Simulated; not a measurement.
Start of a relaxation of a (8,0) blue phosphorus nanotube:

```
CELL_PARAMETERS angstrom
     21.00000     0.00000     0.00000
      0.00000    21.00000     0.00000
      0.00000     0.00000     5.68113
ATOMIC_POSITIONS crystal
  P  0.66934 0.50000 0.66667
  P  0.71101 0.58740 0.83333
  P  0.72839 0.50000 0.33333
  P  0.61974 0.61974 0.66667
  P  0.58740 0.71101 0.83333
  P  0.65645 0.56481 0.16667
  P  0.66150 0.66150 0.33333
  P  0.50000 0.66934 0.66667
  P  0.41260 0.71101 0.83333
  P  0.56481 0.65645 0.16667
  P  0.50000 0.72839 0.33333
  P  0.38026 0.61974 0.66667
  P  0.28899 0.58740 0.83333
  P  0.43519 0.65645 0.16667
  P  0.33850 0.66150 0.33333
  P  0.33066 0.50000 0.66667
  P  0.28899 0.41260 0.83333
  P  0.34355 0.56481 0.16667
  P  0.27161 0.50000 0.33333
  P  0.38026 0.38026 0.66667
  P  0.41260 0.28899 0.83333
  P  0.34355 0.43519 0.16667
  P  0.33850 0.33850 0.33333
  P  0.50000 0.33066 0.66667
  P  0.58740 0.28899 0.83333
  P  0.43519 0.34355 0.16667
  P  0.50000 0.27161 0.33333
  P  0.61974 0.38026 0.66667
  P  0.71101 0.41260 0.83333
  P  0.56481 0.34355 0.16667
  P  0.66150 0.33850 0.33333
  P  0.65645 0.43519 0.16667
```

Level of theory: PBE (plane waves to 420 eV, PAW). Mesh 1×1×6. No spin polarisation. Isolated but for its images some 11 Å away. A hypothetical model, rolled from the flat sheet. Fermi–Dirac width 0.02 eV. Atoms and the period are free.

What does it relax into, and how much energy is released?

The free energy falls by 0.762 eV a period.

```
CELL_PARAMETERS angstrom
     21.00000     0.00000     0.00000
      0.00000    21.00000     0.00000
      0.00000     0.00000     5.62706
ATOMIC_POSITIONS crystal
  P  0.67746 0.50000 0.66640
  P  0.71885 0.59065 0.83360
  P  0.73688 0.50000 0.33360
  P  0.62548 0.62548 0.66640
  P  0.59065 0.71885 0.83360
  P  0.66395 0.56791 0.16640
  P  0.66750 0.66750 0.33360
  P  0.50000 0.67746 0.66640
  P  0.40935 0.71885 0.83360
  P  0.56791 0.66395 0.16640
  P  0.50000 0.73688 0.33360
  P  0.37452 0.62548 0.66640
  P  0.28115 0.59065 0.83360
  P  0.43209 0.66395 0.16640
  P  0.33250 0.66750 0.33360
  P  0.32254 0.50000 0.66640
  P  0.28115 0.40935 0.83360
  P  0.33605 0.56791 0.16640
  P  0.26312 0.50000 0.33360
  P  0.37452 0.37452 0.66640
  P  0.40935 0.28115 0.83360
  P  0.33605 0.43209 0.16640
  P  0.33250 0.33250 0.33360
  P  0.50000 0.32254 0.66640
  P  0.59065 0.28115 0.83360
  P  0.43209 0.33605 0.16640
  P  0.50000 0.26312 0.33360
  P  0.62548 0.37452 0.66640
  P  0.71885 0.40935 0.83360
  P  0.56791 0.33605 0.16640
  P  0.66750 0.33250 0.33360
  P  0.66395 0.43209 0.16640
```
